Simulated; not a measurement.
**Response to strain in MgSe**

Base system: MgSe in the wurtzite structure (space group P6_3mc, No. 186; a = 4.2228 Å, c = 6.8153 Å; a cell from a computed database, its experimental status unchecked). Axes: x lies along a and z along c of the hexagonal cell.

Strains are applied to the cell and any free atomic positions relax; under biaxial strain the out-of-plane vector relaxes too.

All numbers come from r2SCAN/PAW, no spin-orbit coupling, earlier PAW set.

Notes on the quantities. pressure: mean of the normal stresses, compression positive.

```tsv
variant	volume per atom	band gap	pressure
base	26.31 Å³	3.35 eV	0.00 GPa
biaxial strain +0.41 %, plane normal [001], relaxed out of plane	26.43 Å³	3.30 eV	-0.23 GPa
biaxial strain +4.34 %, plane normal [001], relaxed out of plane	27.40 Å³	2.83 eV	-2.11 GPa
isotropic strain −4.66 %	22.80 Å³	4.06 eV	9.46 GPa
isotropic strain −1.58 %	25.08 Å³	3.58 eV	2.60 GPa
uniaxial strain ε_yy = +0.32 %	26.40 Å³	3.33 eV	-0.16 GPa
uniaxial strain ε_yy = +3.43 %	27.21 Å³	3.13 eV	-1.60 GPa
uniaxial strain ε_zz = −0.65 %	26.14 Å³	3.36 eV	0.32 GPa
tensor shear ε_yz = −2.62 %	26.29 Å³	3.25 eV	-0.02 GPa
tensor shear ε_xz = −0.27 %	26.31 Å³	3.35 eV	0.00 GPa
```

No phonon test of stability was made. This is not the structure that MgSe has at room temperature and ambient pressure.
